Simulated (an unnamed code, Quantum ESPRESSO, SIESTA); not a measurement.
# One structure in several programs: LuIr₂ (Fd-3m, 6 atoms in the cell)

Self-consistent single point.

```
CELL_PARAMETERS angstrom
      0.00000     3.68894     3.68894
      3.68894     0.00000     3.68894
      3.68894     3.68894     0.00000
ATOMIC_POSITIONS crystal
  Lu 0.75000 0.75000 0.75000
  Lu 0.50000 0.50000 0.50000
  Ir 0.12500 0.62500 0.12500
  Ir 0.12500 0.12500 0.12500
  Ir 0.62500 0.12500 0.12500
  Ir 0.12500 0.12500 0.62500
```

All programs got the same cell, k-point mesh and kind of occupations (in the unnamed code's words: kpoints.mp_grid.grid = 6 6 6; scf.occupations.method = fermi_dirac; scf.occupations.width = 0.136 eV); potentials, basis and cutoffs are each program's usual ones.

```tsv
code	model	pressure (GPa)	k-points	cutoff
unnamed code	PBEsol, PAW files made with PBE	4.83	16	default
Quantum ESPRESSO	PBEsol, SSSP 1.1.2 efficiency (PBE) pseudopotentials	5.23	16	50 Ry
SIESTA	GGA PBEsol, numerical atomic orbitals TZP, PseudoDojo PBEsol standard norm-conserving potentials (rewritten from UPF to PSML)	2.65	132	grid 350 Ry
```

The spread over the programs that give each value: pressure within 2.58 GPa.

The starting cell comes from a database of computed structures (which also holds hypothetical and non-ambient phases and stackings), without a prior relaxation at this level. Its lattice was rescaled by a random factor within 2.5 % of one. On the unnamed code's run: Spin-orbit coupling is off. Spin polarisation is off. In the base run, with a pressure of about 5 GPa the cell is away from its equilibrium volume at this level.

Problem. Why do the programs differ, and what cannot be compared?

Solution. Differences of this kind can come from the potentials, where these differ, and from what each basis and cutoff leave unconverged. The valence holds different numbers of electrons (unnamed code 118, Quantum ESPRESSO 110, SIESTA 118). The zero of total energies and Fermi levels follows the potentials and each program's conventions, so they are not compared here. SIESTA uses small atom-centred bases, whose incompleteness enters pressures, forces and empty levels differently from a plane-wave cutoff. The unnamed code's pressure is given at a fixed set of plane waves, as the other plane-wave codes print theirs; with its correction for the finite basis it is 4.92 GPa. The programs reduce the same mesh by symmetry to different extents, which changes the work and not the result. In the pressure, SIESTA (by 2.38) lies more than 1 GPa from the median of the plane-wave programs.

Left out of this page: ABINIT (failed or unconverged); Elk and FLEUR (not drawn, or without a comparable value).

Keys are those of the unnamed code.
